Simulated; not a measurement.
Unnamed-code run on GaAs (F-43m, 2 atoms in the cell): self-consistent single point

Method of the run: PBEsol, PAW files made with PBE (plane waves; the unnamed code).

Input as run:

Unnamed-code input:
```yaml
crystal:
  lattice:
    - [0.00000000, 2.83912500, 2.83912500]
    - [2.83912500, 0.00000000, 2.83912500]
    - [2.83912500, 2.83912500, 0.00000000]
  atoms:
    - { symbol: Ga, position_ang: [0.00000000, 0.00000000, 0.00000000] }
    - { symbol: As, position_ang: [1.41956250, 1.41956250, 1.41956250] }
basis:
  ecutwfc: 30.9 Ry
kpoints:
  mp_grid: { grid: [8, 8, 8] }
hamiltonian:
  xc: pbesol
  pseudopotentials: { paw: { folder: ./paw }, kind: paw }
scf:
  occupations: { method: fermi_dirac, width: 0.0015 Ry }
output:
  forces: true
  eigenvalues: true
  stress: true
```

Output, abridged:

```
WARN dft: RAYON_NUM_THREADS=1 ignored (pool sized by the plan → 1); use --threads N
Pseudopotentials: kind: paw
Pseudopotential: Ga, paw, valence charge 13
Pseudopotential: As, paw, valence charge 15
Crystal: 2 atoms, lattice volume = 45.770 Å³
Basis set: ecut = 420.4159175005146 eV, 893 PW (Γ), exchange–correlation on 54×54×54 points (8 copies of the dense FFT grid, shifted against one another)
Bands: 18, of which v1, the nominal top of the filled ones, is band 14 counted from 1 (13 counted from 0)
Symmetry: 24 space group operations
Space group: F-43m (ITA 216), of the structure as read, at distance tolerance 3.6e-5 Å
k-points: 29 of 512 (time reversal used)
PAW frozen core: Ga, regenerated for the run's functional, and the local potential with it
PAW frozen core: As, regenerated for the run's functional, and the local potential with it
Initial density: superposition of atomic densities (chi_scale 0.1, normalization cell, long waves kept (reshape's long-wave potential 0.00 eV rms))
Initial wavefunctions: pseudopotential atomic-orbital guess
Eigensolver: davidson
Functional: x = pbesol(κ = 0.804, μ = 0.12345679012345678), c = pbesol(β = 0.046)
SCF iter   1: F=—  HF=-8556.977228 eV  |F-HF|=—  |Δ(HF+E_count)|=         —  Δρ=4.26e-2  dr2=4.61e-1  ethr=3.10e-3  ⟨swp⟩=6.0  Hψ=2500  notcnv=0
all-band conjugate gradients solve this SCF's bands
preconditioner: auto → none
SCF iter   2: F=—  HF=-8556.883893 eV  |F-HF|=—  |Δ(HF+E_count)|=   9.33e-2  Δρ=1.81e-2  dr2=8.21e-2  ethr=1.65e-3  ⟨swp⟩=2.0  Hψ=869  notcnv=0
SCF iter   3: F=—  HF=-8556.871060 eV  |F-HF|=—  |Δ(HF+E_count)|=   1.28e-2  Δρ=5.39e-3  dr2=8.20e-3  ethr=2.93e-4  ⟨swp⟩=2.0  Hψ=901  notcnv=0
SCF iter   4: F=—  HF=-8556.864572 eV  |F-HF|=—  |Δ(HF+E_count)|=   6.49e-3  Δρ=8.94e-4  dr2=1.17e-4  ethr=2.93e-5  ⟨swp⟩=2.6  Hψ=925  notcnv=0
SCF iter   5: F=—  HF=-8556.864619 eV  |F-HF|=—  |Δ(HF+E_count)|=   4.68e-5  Δρ=1.99e-4  dr2=1.46e-5  ethr=4.18e-7  ⟨swp⟩=2.0  Hψ=921  notcnv=0
SCF iter   6: F=—  HF=-8556.864612 eV  |F-HF|=—  |Δ(HF+E_count)|=   6.43e-6  Δρ=5.59e-5  dr2=1.10e-6  ethr=5.20e-8  ⟨swp⟩=2.0  Hψ=928  notcnv=0
SCF iter   7: F=—  HF=-8556.864612 eV  |F-HF|=—  |Δ(HF+E_count)|=   1.58e-7  Δρ=1.08e-5  dr2=2.74e-8  ethr=3.57e-10  ⟨swp⟩=6.0  Hψ=2668  notcnv=0
SCF iter   8: F=-8556.864612 eV  HF=-8556.864612 eV  |F-HF|=2.97e-9  |Δ(HF+E_count)|=   1.56e-8  Δρ=2.55e-6  dr2=1.75e-9  ethr=9.78e-11  ⟨swp⟩=4.2  Hψ=1901  notcnv=0
SCF 1 converged in 8 iterations: F = -8556.864612 eV  dr2 = 1.75e-9
SCF converged after 8 iterations
Free energy (F): -8556.864612 eV
Harris-Foulkes:  -8556.864612 eV  (|F-HF|=2.97e-9)
Internal energy: -8556.864612 eV  (E = F + TS)
E sigma→0 (E₀):  -8556.864612 eV
Entropy (-TS):   -0.000001 eV (-0.000 meV/atom)
Fermi energy:    7.806663 eV
--- Per-component energies (eV) ---
  E_band       = -327.605872
  E_kinetic    = 209.550503
  E_local      = -3679.227706  (includes V_loc(G=0)·N_el)
  E_nonlocal   = -484.131271
  E_hartree    = 2138.041400
  E_xc         = -132.740866
  E_vxc        = -129.695234  (∫ρ·V_xc dr)
  E_paw        = -3923.126115  (= ΣΔE_a)
  E_vpaw       = -520.182028  (= ΣTr[D̂ρ^β])
  E_aug_tail   = -0.000170  (compensation charges beyond the density's cutoff)
  E_ewald      = -2687.059796
  E_core_change = 1.829409  (= ΣΔE_core)
  E_smearing   = -0.000001  (= −TS)
  E_closure    = -0.000000  (closes the sum)
  Σ components = -8556.864612   (vs F -8556.864612, Δ=0.00e0)
--- Forces (eV/Å), atoms counted from 1 ---
  atom   1  Ga    -0.00000000     0.00000000    -0.00000000
  atom   2  As    -0.00000000    -0.00000000     0.00000000
  max |Σ_I F_I| component: 2.08e-17 eV/Å
--- Stress (GPa, compression-positive) ---
       -0.691903       0.000000      -0.000000
        0.000000      -0.691903       0.000000
       -0.000000       0.000000      -0.691903
  P = ⅓ Tr σ = -0.6919 GPa (-6.919 kbar)
  The stress holds the Pulay correction. Without it, at fixed plane waves, as pw.x and ABINIT print it: P = -0.7208 GPa
--- Band table (eV; the first three rows and the last of 29) ---
  k-point 0: bands = ["-27.5404", "-27.5404", "-27.5404", "-27.5313", "-27.5313", "-7.1408", "-7.1408", "-7.1408", "-7.0649", "-7.0649", "-5.0375", "7.6213", "7.6213", "7.6213", "7.9696", "11.3181", "11.3181", "11.3181"]
  k-point 1: bands = ["-27.5404", "-27.5403", "-27.5403", "-27.5313", "-27.5313", "-7.1538", "-7.1374", "-7.1374", "-7.0651", "-7.0651", "-4.8577", "5.6259", "7.3884", "7.3884", "9.0990", "11.6615", "11.6615", "11.7343"]
  k-point 2: bands = ["-27.5404", "-27.5400", "-27.5400", "-27.5312", "-27.5312", "-7.1824", "-7.1299", "-7.1299", "-7.0647", "-7.0647", "-4.3560", "3.4820", "6.9523", "6.9523", "8.9661", "12.1727", "12.1727", "13.4334"]
  k-point 28: bands = ["-27.5402", "-27.5398", "-27.5388", "-27.5315", "-27.5308", "-7.2367", "-7.1106", "-7.0981", "-7.0752", "-7.0614", "-2.5274", "1.0305", "4.1147", "4.3061", "12.1551", "12.2442", "12.9260", "13.5693"]
```

The run converged in 8 iterations.

The starting cell has typed, rounded lattice constants, without a prior relaxation at this level. Its lattice was rescaled by up to half a per cent. The unnamed code's pressure includes its estimate of the finite-basis (Pulay) stress.
